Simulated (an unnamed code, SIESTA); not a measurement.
NbVCr (Imma, 6 atoms in the cell) computed with different codes at matched settings

Self-consistent single point.

```
NbVCr
1.0
   -2.46242     2.52027     3.50740
    2.46242    -2.52027     3.50740
    2.46242     2.52027    -3.50740
Nb V Cr
2 2 2
Direct
  0.12626   0.37626   0.75000
  0.87374   0.62374   0.25000
  0.50000   0.00000   0.50000
  0.00000   0.00000   0.00000
  0.50000   0.00000   0.00000
  0.50000   0.50000   0.50000
```

Shared settings, as the unnamed code writes them: kpoints.mp_grid.grid = 5 5 5; magnetization.spin_orbit = true; scf.occupations.method = fermi_dirac; scf.occupations.width = 0.1 eV. Potentials and cutoffs stand in the table.

| code | model | pressure (GPa) | largest force (eV/Å) | cutoff |
|---|---|---|---|---|
| unnamed code | PBEsol with spin-orbit coupling, PAW files made with PBE | -5.69 | 0.012 | 420 eV |
| SIESTA | GGA PBEsol with spin-orbit coupling, numerical atomic orbitals DZP, PseudoDojo PBEsol fully relativistic norm-conserving potentials (rewritten from UPF to PSML) | – | 0.011 | grid 400 Ry |

A dash marks a value that a program does not give, or that is left out as unsure.

The spread over the programs that give each value: largest force within 0.001 eV/Å.

SIESTA uses small atom-centred bases, whose incompleteness enters pressures, forces and empty levels differently from a plane-wave cutoff.

The starting cell comes from a database of computed structures (which also holds hypothetical and non-ambient phases and stackings), without a prior relaxation at this level.

Keys are those of the unnamed code.
